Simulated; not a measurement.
**ZnSe, alloy series**

Base system: ZnSe in the zinc blende structure (space group F-43m, No. 216; a = 5.733 Å).

The other end (x = 1) is ZnW in the zinc blende structure (space group F-43m, No. 216; a hypothetical phase, not in the database extracts checked): 21.83 Å³/atom, gap zero; this end may not be an ambient phase.

W replaces a fraction x of Se; each row is one arrangement (x, atoms in the cell, starting space group or random), fully relaxed.

Computed with PBE, PAW, 420 eV (no spin-orbit coupling).

Notes on the quantities. mixing energy: to 0.01 eV only: unlike meshes or grids; against an end that may be hypothetical.

```
change                        mixing energy  shortest interatomic distance
----------------------------  -------------  -----------------------------
base                                      –                        2.482 Å
x(W) = 0.5, 8 atoms, I-42d    -0.21 eV/atom                        2.506 Å
x(W) = 0.667, 6 atoms, P3m1   -0.90 eV/atom                        2.465 Å
x(W) = 0.667, 6 atoms, I-4m2  -0.87 eV/atom                        2.677 Å
```

These are small ordered cells, not random alloys; other orderings at the same x differ. Whether these cells are dynamically stable was not tested. All final runs are without spin polarisation. Zn2WSe and Zn3W2Se have a high density of states at the Fermi level and may be magnetic at this level. Under x(W) = 0.5, 8 atoms, I-42d, x(W) = 0.667, 6 atoms, P3m1 and x(W) = 0.667, 6 atoms, I-4m2 the cell changed shape so far that it is another structure.
